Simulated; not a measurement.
Base system: Mo in the bcc (W type) structure (space group Im-3m, No. 229; relaxed with 0.1 eV smearing).

```yaml
crystal:
  lattice:
    - [-1.58057, 1.58057, 1.58057]
    - [1.58057, -1.58057, 1.58057]
    - [1.58057, 1.58057, -1.58057]
  atoms:
    - { symbol: Mo, position: [0.00000, 0.00000, 0.00000] }
```

Cartesian axes are those of the cell as printed.

All numbers come from DFT with PBE, PAW potentials and a 420 eV plane-wave cutoff, scalar-relativistic without spin-orbit coupling.

One thing is altered: tensor shear ε_xy = +2.00 % (engineering shear γ = 0.0400), atoms relaxed at fixed cell.

**Question.** What does the calculation give for the energy relative to the base and stress after the change?

**Answer.** The energy grows by 7.8 meV/atom; the stress (xx, yy, zz, yz, xz, xy; compression positive) is (0.3, 0.3, 0.4, 0.0, 0.0, -4.0) GPa.

The cells carry an imposed strain or load. Whether these cells are dynamically stable was not tested. All final runs are without spin polarisation.
